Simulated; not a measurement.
## Si (diamond structure), cut as truncated octahedron centred on an atom, 437 atoms under the ending, 2.58 nm across, dimers on {100} faces, H-ended

All values below come from PBE, support functions at accuracy medium on the grid of 420 eV (PAW).

Basis: localised support functions (accuracy medium) on a full density matrix. k-points: zone centre alone; occupations: fixed; spin polarisation not allowed. No spin-orbit coupling.

Levels round the gap, from the highest filled one. The participation number counts the atoms that a level spreads over, the last column its weight on the ending and the atoms that carry it.

```json
[
 {"level": "filled, level 953", "E (eV)": "?", "participation number": "350", "weight": "0.22"},
 {"level": "filled, level 954", "E (eV)": "-0.07", "participation number": "350", "weight": "0.22"},
 {"level": "filled, level 955", "E (eV)": "-0.02", "participation number": "384", "weight": "0.28"},
 {"level": "filled, level 956", "E (eV)": "-0.02", "participation number": "384", "weight": "0.28"},
 {"level": "filled, level 957", "E (eV)": "-0.02", "participation number": "384", "weight": "0.28"},
 {"level": "filled, level 958", "E (eV)": "0.00", "participation number": "276", "weight": "0.17"},
 {"level": "filled, level 959", "E (eV)": "0.00", "participation number": "276", "weight": "0.17"},
 {"level": "filled, level 960", "E (eV)": "0.00", "participation number": "276", "weight": "0.17"},
 {"level": "empty, level 961", "E (eV)": "?", "participation number": "332", "weight": "0.25"},
 {"level": "empty, level 962", "E (eV)": "1.63", "participation number": "287", "weight": "0.20"},
 {"level": "empty, level 963", "E (eV)": "1.63", "participation number": "287", "weight": "0.20"},
 {"level": "empty, level 964", "E (eV)": "1.67", "participation number": "240", "weight": "0.16"},
 {"level": "empty, level 965", "E (eV)": "1.67", "participation number": "240", "weight": "0.16"},
 {"level": "empty, level 966", "E (eV)": "1.67", "participation number": "240", "weight": "0.16"},
 {"level": "empty, level 967", "E (eV)": "1.87", "participation number": "415", "weight": "0.34"},
 {"level": "empty, level 968", "E (eV)": "?", "participation number": "415", "weight": "0.34"}
]
```

**Question.** What belongs in the gaps?

**Answer.** 
- empty, level 961, E (eV): 1.60
- empty, level 968, E (eV): 1.87
- filled, level 953, E (eV): -0.07
